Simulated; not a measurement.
ZrO₂ (Pnma, No. 62, 12 atoms in the cell; start mp-963; a measured phase of this formula has another space group), treated with PBEsol (PAW).

Settings: plane-wave cutoff 500 eV, 8×12×6 k mesh (along the axes of the cell as run), gaussian smearing 0.02 eV, scalar-relativistic PAW data made under PBE.

Cell (relaxed at this level):

```yaml
crystal:
  lattice:
    - [5.55275, 0.00000, 0.00000]
    - [0.00000, 3.31927, 0.00000]
    - [0.00000, 0.00000, 6.47175]
  atoms:
    - { symbol: Zr, position: [0.75325, 0.25000, 0.11098] }
    - { symbol: Zr, position: [0.24675, 0.75000, 0.88902] }
    - { symbol: Zr, position: [0.74675, 0.75000, 0.61098] }
    - { symbol: Zr, position: [0.25325, 0.25000, 0.38902] }
    - { symbol: O, position: [0.97573, 0.75000, 0.33886] }
    - { symbol: O, position: [0.02427, 0.25000, 0.66114] }
    - { symbol: O, position: [0.52427, 0.25000, 0.83886] }
    - { symbol: O, position: [0.47573, 0.75000, 0.16114] }
    - { symbol: O, position: [0.85994, 0.75000, 0.92542] }
    - { symbol: O, position: [0.14006, 0.25000, 0.07458] }
    - { symbol: O, position: [0.64006, 0.25000, 0.42542] }
    - { symbol: O, position: [0.35994, 0.75000, 0.57458] }
```

Task: Estimate the band gap that the calculation returns.

Result: 
- band gap = 2.83 eV (on the SCF k mesh)

Note: the relaxation could not lower the start's symmetry, so the cell can be a saddle point above a distorted one.

Spin–orbit coupling is not included.

A start named mp-… is a Materials Project structure, which need not be a measured phase.
